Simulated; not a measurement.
# Mg2Ge with two functionals, uniaxial stress, 1 GPa tension along z

Consider Mg$_{2}$Ge in the anti-fluorite structure (space group Fm-3m, No. 225; a = 6.421 Å). Axes: x, y, z lie along the cube axes.

(Cell as relaxed with PBE.)

Levels (PAW, earlier PAW set): PBE (420 eV, no spin-orbit coupling); PBEsol (420 eV, no spin-orbit coupling).

Each level relaxes its own structure.

```json
[
 {"base": "volume per atom", "PBE": "22.06 Å³", "PBEsol": "21.48 Å³"},
 {"base": "lattice parameter a", "PBE": "6.421 Å", "PBEsol": "6.364 Å"},
 {"base": "band gap", "PBE": "0.17 eV", "PBEsol": "0.08 eV"}
]
```

Perturbation: uniaxial stress, 1 GPa tension along z; all other stress components relax to zero.

```json
[
 {"quantity": "valley order (the lowest conduction-band minima on the path, energy above the VBM, named in the base's zone)", "PBE": "X along [100] 0.14 eV; X along [001] 0.19 eV; L along [1-11] 0.89 eV; Γ 0.89 eV", "PBEsol": "X along [100] 0.06 eV; X along [001] 0.10 eV; Γ 0.98 eV; L along [1-11] 0.99 eV"},
 {"quantity": "electron mass", "PBE": "0.55 mₑ along k, 0.19 mₑ across (at X)", "PBEsol": "0.54 mₑ along k, 0.18 mₑ across (at X)"},
 {"quantity": "volume per atom", "PBE": "22.22 Å³", "PBEsol": "21.62 Å³"},
 {"quantity": "smallest direct gap", "PBE": "0.89 eV", "PBEsol": "0.98 eV"},
 {"quantity": "energy relative to the base (free energy F)", "PBE": "+0.7 meV/atom", "PBEsol": "+0.6 meV/atom"}
]
```

Both put the X valley along [100] lowest and the one along [001] next, with L and Γ level within about 0.01 eV far above; PBE's volume per atom lies 0.60 Å³ above PBEsol's (2.8 %); PBE's smallest direct gap lies 0.09 eV below PBEsol's. Neither level is exact; PBEsol is the comparison here, not a measurement.

Load acts through the strain it causes; cell and atoms are relaxed under it. Effective masses come from finite differences of ±0.01 Å⁻¹. Along k means along the line from Γ to the band edge. Beyond what the load breaks, stability against distortions was not tested. A zero or small gap of Mg2Ge can be the functional's error rather than a property of the material.
